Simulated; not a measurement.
The complex Sc on the Al site + N vacancy in wurtzite AlN (the Al site; N 1.91 Å away, along c) and its isolated parts, with the Fermi level 2.00 eV above the valence-band maximum, each in its stable bound charge state.

Method: PBE, PAW (plane waves to 420 eV). Details: 96-site cell; 2×2×2 shifted k-points; host gap 4.03 eV; charged states image-corrected; energies good to tenths of an eV; flagged in the runs: for some of the defects a host whose relaxation on this sampling wasn't shown to rest, a strain field that reaches the edge of the cell.

| defect | charge | E_f, elements as references (eV) |
|---|---|---|
| Sc on the Al site | 0 | 0.08 |
| N vacancy (broken-bond start) [the N site; a neighbour pushed 0.95 Å away from the vacancy] | +1 | 4.48 |
| Sc on the Al site + N vacancy | +1 | 4.36 |

Binding energy, the parts less the complex: 0.08 + 4.48 − (4.36) = 0.20 eV. That is no larger than the uncertainty of the energies (tenths of an eV), so the parts bind weakly at most, and whether they bind at all isn't settled.
